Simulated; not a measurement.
Take GaSb in the zinc blende structure (space group F-43m, No. 216; a = 6.049 Å) as the base. Axes: x, y, z lie along the cube axes.

Structures relaxed with DFT with LDA, PAW potentials and a 420 eV plane-wave cutoff, scalar-relativistic without spin-orbit coupling.

Base:

Simulated powder pattern, Cu Kα1, λ = 1.54056 Å (kinematic, ideal powder, no thermal factors, no anomalous dispersion; the 8 strongest lines at most, above 2 %, up to 2θ = 90°):

| 2θ (°) | I/Imax (%) | hkl |
|---|---|---|
| 25.48 | 100 | (111) |
| 29.51 | 5.8 | (200) |
| 42.22 | 73 | (220) |
| 49.97 | 47 | (311) |
| 61.24 | 12 | (400) |
| 67.43 | 19 | (331) |
| 77.20 | 24 | (422) |
| 82.86 | 14 | (511) |

One thing is altered: uniaxial strain ε_zz = −3.00 %, all other strain components held at zero; the atoms relax in the strained cell.

Task: How do the reflections move or split?

Result: 
Simulated powder pattern, Cu Kα1, λ = 1.54056 Å (kinematic, ideal powder, no thermal factors, no anomalous dispersion; the 8 strongest lines at most, above 2 %, up to 2θ = 90°):

```
2θ (°)  I/Imax (%)    hkl
------  ----------  -----
25.75          100  (111)
42.22           25  (220)
42.91           48  (220)
50.12           32  (311)
51.33           15  (311)
61.24          8.1  (400)
68.57           12  (331)
77.68           16  (422)
```

Each line is labelled by the cubic reflection of the base that it comes from, so the order of the indices does not refer to x, y, z. Where a reflection splits, the component with the larger index along z lies at the higher angle. Of (400), (331) and (422), only the stronger component is among the lines listed. The space group is now I-4m2 (No. 119).

Whether these cells are dynamically stable was not tested.
